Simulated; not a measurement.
Functionals compared on the (001) surface of NbP in its 1x1 cell (cut with top plane P, bottom plane Nb), outermost plane spacing 0.94 Å in the ideal cut, in the program (plane waves, PAW). The structure was relaxed with PBE; the other rows are single points on it, each with its references at the same level. Cutoff 420 eV (500 eV for r2SCAN). The surface energy is the mean of two unlike faces.

Set-up: 8 atoms, Nb4P4, 9.5 Å thick at the start (thin: gaps and levels are the slab's own); mesh 11x11x1; 0.1 eV smearing; dipole correction on; all atoms relaxed; held to the start's symmetry, so lower structures may exist; no spin, no spin-orbit, no U. These notes are the PBE run's.

```csv
functional,surface energy (J/m²),work function of the top face (eV),rough cost of the single point
PBE,2.23,5.35,–
LDA,2.59,5.57,around 40 core-seconds (rough)
PBEsol,2.50,5.41,very roughly 30 core-seconds
RPBE,2.07,5.26,very roughly 30 core-seconds
r2SCAN,2.38,5.52,about 70 core-seconds (a rough figure)
```

The program is a code for electronic structure.
